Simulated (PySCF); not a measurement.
PySCF 2.14.0, B3LYP/def2-svp, df: Ga(H)2(Cl)(MeCN) (CC#N.[Cl][GaH2]), 10 atoms. The geometry is a generated start, not checked to be a minimum at this level.

```json
{
 "task": "energy",
 "method": "b3lyp",
 "basis": "def2-svp",
 "two_electron_scheme": "density fitting",
 "mol.max_memory": "3000 MB",
 "mf.max_cycle": "100",
 "mf.conv_tol": "1e-09 (default)",
 "mf.grids.level": "3 (default)",
 "basis_functions": "117",
 "grid_points": "130968"
}
```

```xyz
10

Ga     0.7496    -2.2711    -0.4243
H      1.1453    -2.6220     1.0293
H      1.8649    -1.9501    -1.4483
Cl    -1.0538    -3.0146    -1.1506
C     -0.6143     2.0906     0.4147
C     -0.1431     0.7714     0.1635
N      0.2555    -0.2889    -0.0221
H     -1.6998     2.0776     0.5290
H     -0.3474     2.7392    -0.4209
H     -0.1569     2.4681     1.3296
```

With the defaults (mf.init_guess = minao, mf.DIIS = CDIIS, mf.diis = true, mf.diis_space = 8, mf.damp = 0, mf.diis_start_cycle = 1, mf.level_shift = 0) it converges in 12 Fock builds. One run each on 2 threads, 1 BLAS thread, with these changes:
- mf.init_guess = atom
- mf.init_guess = mod_huckel
- mf.init_guess = 1e
- mf.level_shift = 0.3 Hartree
- mf.damp = 0.7, mf.diis_start_cycle = 8
- mf.DIIS = ADIIS
- mf.DIIS = EDIIS
- mf.diis_space = 20
- mf.diis = false

Which of these changes keep the SCF from converging, or lead it to another solution?

No convergence: mf.init_guess = 1e; mf.DIIS = EDIIS; mf.diis = false (the run ends without SCF convergence in 100 cycles). The rest reach the solution of the defaults.

```json
[
 {"setting": "the defaults", "Fock builds": "12", "end": "same solution"},
 {"setting": "mf.diis_space = 20", "Fock builds": "12", "end": "same solution"},
 {"setting": "mf.init_guess = atom", "Fock builds": "12", "end": "same solution"},
 {"setting": "mf.damp = 0.7, mf.diis_start_cycle = 8", "Fock builds": "16", "end": "same solution"},
 {"setting": "mf.level_shift = 0.3 Hartree", "Fock builds": "16", "end": "same solution"},
 {"setting": "mf.init_guess = mod_huckel", "Fock builds": "17", "end": "same solution"},
 {"setting": "mf.DIIS = ADIIS", "Fock builds": "21", "end": "same solution"},
 {"setting": "mf.init_guess = 1e", "Fock builds": "101", "end": "no convergence"},
 {"setting": "mf.DIIS = EDIIS", "Fock builds": "101", "end": "no convergence"},
 {"setting": "mf.diis = false", "Fock builds": "101", "end": "no convergence"}
]
```
